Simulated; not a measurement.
# AlAs, response to strain

The reference is AlAs in the zinc blende structure (space group F-43m, No. 216).

```yaml
crystal:
  lattice:
    - [0.00000, 2.86422, 2.86422]
    - [2.86422, 0.00000, 2.86422]
    - [2.86422, 2.86422, 0.00000]
  atoms:
    - { symbol: As, position: [0.75000, 0.75000, 0.75000] }
    - { symbol: Al, position: [0.00000, 0.00000, 0.00000] }
```

Cartesian axes are those of the cell as printed.

Strains are applied to the cell and any free atomic positions relax; under biaxial strain the out-of-plane vector relaxes too.

Method: PBE, PAW, 420 eV (spin-orbit coupling left out).

Notes on the quantities. pressure: mean of the normal stresses, compression positive.

| variant | smallest direct gap | pressure | gap character | volume per atom |
|---|---|---|---|---|
| base | 1.78 eV | 0.00 GPa | indirect, Γ → X | 23.50 Å³ |
| biaxial strain +3.74 %, plane normal [001], relaxed out of plane | 1.25 eV | -2.36 GPa | indirect, Γ → M | 24.36 Å³ |
| biaxial strain +3.56 %, plane normal [111], relaxed out of plane | – | -3.17 GPa | direct at Γ | 24.79 Å³ |
| isotropic strain −1.79 % | 2.20 eV | 4.09 GPa | indirect, Γ → X | 22.26 Å³ |
| tensor shear ε_yz = −0.72 % | 1.71 eV | 0.01 GPa | indirect, Γ → X | 23.50 Å³ |
| tensor shear ε_xy = −1.81 % | 1.59 eV | 0.02 GPa | indirect, Γ → X | 23.49 Å³ |

Stability against distortions was not tested. k-point labels follow each cell's own Brillouin zone.
